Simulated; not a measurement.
# GaS: holes 1.0×10^22 cm⁻³

The parent structure is GaS (space group P6_3/mmc, No. 194; a = 3.5793 Å, c = 15.5652 Å; layered, stacked along the Cartesian z axis).

One thing is altered: hole doping at 1.0×10^22 cm⁻³ (1.73 per cell), with a uniform compensating background at fixed cell and a 300 K Fermi–Dirac width.

Computed with r2SCAN+rVV10, scalar-relativistic without spin-orbit coupling. Settings: 15×15×3 k-points, 0.0259 eV Fermi–Dirac smearing.

```json
[
 {"quantity": "gap between the host's bands", "base": "1.86 eV", "changed": "2.00 eV", "shift": "+0.134 eV"},
 {"quantity": "gap character", "base": "indirect, Γ → M", "changed": "indirect, Γ → M", "shift": "–"},
 {"quantity": "valley order (the lowest conduction-band minima on the path, energy above the VBM, named in the base's zone)", "base": "M (1/2, 0, 0) 1.86 eV; K (1/3, 1/3, 0) 2.00 eV; Γ 2.24 eV", "changed": "M (1/2, 0, 0) 2.00 eV; Γ 2.11 eV; K (1/3, 1/3, 0) 2.45 eV", "shift": "–"},
 {"quantity": "largest internal atomic displacement", "base": "–", "changed": "0.063 Å", "shift": "–"},
 {"quantity": "Fermi level relative to the doped band's edge (positive inside the band; to 0.05 eV)", "base": "–", "changed": "+1.05 eV", "shift": "–"}
]
```

Final structure:

```xyz
8
Lattice="3.5793 0.0000 0.0000 -1.7897 3.0998 0.0000 0.0000 0.0000 15.5652" Properties=species:S:1:pos:R:3 pbc="T T T"
Ga     0.0000     2.0665     2.6107
Ga     1.7897     1.0333    10.3933
Ga     1.7897     1.0333    12.9545
Ga     0.0000     2.0665     5.1719
S      0.0000     2.0665     9.4466
S      1.7897     1.0333     1.6640
S      1.7897     1.0333     6.1186
S      0.0000     2.0665    13.9012
```
Cell charge +1.72698.

Charged cell with a jellium background: band edges are those of the host's band count, energies are not comparable with the neutral cell, and many-body gap narrowing is missing. Whether these cells are dynamically stable was not tested.
